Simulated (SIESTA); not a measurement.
SIESTA run on ZnSnP₂ (I-42d, 8 atoms in the cell): self-consistent single point.

Level of theory: SIESTA with GGA PBE, numerical atomic orbitals DZP, PseudoDojo PBE standard norm-conserving potentials (rewritten from UPF to PSML).

```
CELL_PARAMETERS angstrom
     -2.85255     2.85255     5.71992
      2.85255    -2.85255     5.71992
      2.85255     2.85255    -5.71992
ATOMIC_POSITIONS crystal
  Zn 0.75000 0.25000 0.50000
  Zn 0.00000 0.00000 0.00000
  Sn 0.25000 0.75000 0.50000
  Sn 0.50000 0.50000 0.00000
  P  0.37500 0.35362 0.47862
  P  0.64638 0.12500 0.02138
  P  0.87500 0.89638 0.52138
  P  0.10362 0.62500 0.97862
```

Reference input (self-consistent single point, DFT, GGA PBE, numerical atomic orbitals DZP, PseudoDojo PBE standard norm-conserving potentials (rewritten from UPF to PSML)): XC.functional = GGA; XC.authors = PBE; potentials = PseudoDojo PBE standard; PAO.BasisSize = DZP; PAO.EnergyShift = 0.01 Ry; MeshCutoff = 300 Ry; kgrid.MonkhorstPack = 4 4 4; OccupationFunction = FD; ElectronicTemperature = 10 K; MaxSCFIterations = 150; SCF.Mixer.Method = Pulay; SCF.Mixer.Weight = 0.2. This run's input differs from it in these lines:

```diff
@@ -35,5 +35,5 @@
 %block kgrid.MonkhorstPack
-    4   0   0  0.0
-    0   4   0  0.0
-    0   0   4  0.0
+    6   0   0  0.0
+    0   6   0  0.0
+    0   0   6  0.0
 %endblock kgrid.MonkhorstPack
```

The program printed (abridged):

```
        iscf     Eharris(eV)        E_KS(eV)     FreeEng(eV)     dDmax    Ef(eV) dHmax(eV)
   scf:    1   -15598.019630   -16144.165167   -16144.165246  1.238148 -0.852180 86.655237
   scf:    2   -16408.026603   -16408.602666   -16408.602666  1.357007 -2.738230 11.626412
   scf:    3   -16416.797762   -16413.148066   -16413.148066  0.085139 -3.125849  6.516792
   scf:    4   -16415.726746   -16414.971181   -16414.971181  0.106121 -2.636323  0.735321
   scf:    5   -16414.990208   -16414.994162   -16414.994162  0.033816 -3.424678  0.673696
   [... 2 lines left out ...]
   scf:    8   -16415.003380   -16415.002809   -16415.002809  0.004146 -2.756728  0.031636
   scf:    9   -16415.002849   -16415.002833   -16415.002833  0.000493 -2.753143  0.009449
   scf:   10   -16415.002836   -16415.002835   -16415.002835  0.000207 -2.751410  0.000293
   scf:   11   -16415.002835   -16415.002835   -16415.002835  0.000025 -2.751310  0.000144
SCF Convergence by DM+H criterion
max |DM_out - DM_in|         :     0.0000245518
max |H_out - H_in|      (eV) :     0.0001441667
SCF cycle converged after 11 iterations

Using DM_out to compute the final energy and forces

siesta: E_KS(eV) =           -16415.0028

siesta: E_KS - E_eggbox =    -16415.0028

siesta: Atomic forces (eV/Ang):
     1   -0.001990   -0.002159    0.000386
     2   -0.002159   -0.001990    0.000386
     3   -0.000815   -0.000762    0.001170
     4   -0.000762   -0.000815    0.001170
     5   -0.139305    0.001283   -0.000155
     6    0.001873    0.142479   -0.001682
     7    0.142479    0.001873   -0.001682
     8    0.001283   -0.139305   -0.000155
   Tot    0.000604    0.000604   -0.000564
   Max    0.142479
   Res    0.057537    sqrt( Sum f_i^2 / 3N )
   Max    0.142479    constrained

   [... lines left out ...]
siesta: FreeEng =    -16415.002835
   [... lines left out ...]
siesta:     0.003187    0.000001    0.000550
siesta:     0.000001    0.003187    0.000550
siesta:     0.000550    0.000550    0.002064

siesta: Cell volume =        186.173297 Ang**3

siesta: Pressure (static):
siesta:                Solid            Molecule  Units
siesta:          -0.00003063         -0.00003197  Ry/Bohr**3
siesta:          -0.00281246         -0.00293573  eV/Ang**3
siesta:          -4.50605036         -4.70355503  kBar
```

The run converged in 11 iterations. Against the reference run the free energy goes down by 1.3 meV/atom, the pressure moves little (-0.47 to -0.45 GPa), the largest force goes from 0.138 to 0.143 eV/Å and the gap on the mesh moves little (0.815 to 0.816 eV).

The starting cell comes from a database of computed structures (which also holds hypothetical and non-ambient phases and stackings), without a prior relaxation at this level. Its lattice was rescaled by a random factor within 2.5 % of one. Values carry the incompleteness of an atom-centred basis.

Cost on one core of a shared machine: roughly 2 min.
